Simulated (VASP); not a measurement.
## Ir: energy against strain

Ir (fcc, Fm-3m, 14.515 Å³/atom and stress up to 0.14 GPa in the relaxed cell, cube axes along x, y and z) under an equal strain ε along x and y, with z held. PBE in VASP (plane waves, PAW), 480 eV, 20×20×20 Γ-centred mesh, Methfessel-Paxton smearing 0.10 eV.

Here s stands for strain and y for E less E0.

```
strain (%)  E less E0 (meV/atom)
----------  --------------------
-3.00                          ?
-1.50                      17.60
-1.00                       7.69
-0.50                       1.88
0.00                        0.00
0.50                        1.85
1.00                        7.23
1.50                       15.99
```

Fit y of the 7 rows that show it with a parabola. Least squares gives y = -0.002 - 0.4129·s + 7.4648·s². Residuals (row less fit): 0.187, -0.186, -0.191, 0.002, 0.192, 0.180, -0.184; standard error 0.229 (degrees of freedom: 4). Twice the quadratic coefficient over the volume, 2 × 7.4648 meV × 10⁴ × 0.1602 / 14.515 Å³, is the elastic constants 2(C11 + C12) = about 1600 GPa.

Predict the withheld y at s = -3.00 from the fit, and compare with the calculation.

y = -0.002 - 0.4129 × (-3.0) + 7.4648 × (-3.0)² = 68.420 meV/atom. The calculation gives 74.10 meV/atom, 5.680 meV/atom above the prediction (7.7 % of the range of y in the table). The row lies outside the fitted rows, so this is an extrapolation. From the scatter of the fitted rows alone, a prediction at this place has a standard error of 0.874 meV/atom, so the miss is 6.5 times that.

A polynomial of degree 3 through the 12 other runs of the series gives 73.96 there, so most of the miss is curvature that the fit leaves out. In a metal these values are sensitive to mesh and smearing; energies are taken to zero smearing, stresses follow the free energy. The runs aren't spin-polarised. Spin-orbit coupling is left out, which can shift these values for the heavy elements here. Rows are the converged runs of the series near zero and its far end; series whose fitted rows scatter by over a few per cent of the range, as at a crossing or softening among them, aren't shown in this form, nor equations of state whose B0' disagrees with the runs' pressures. Most that stay on the fit to the last digits aren't either.
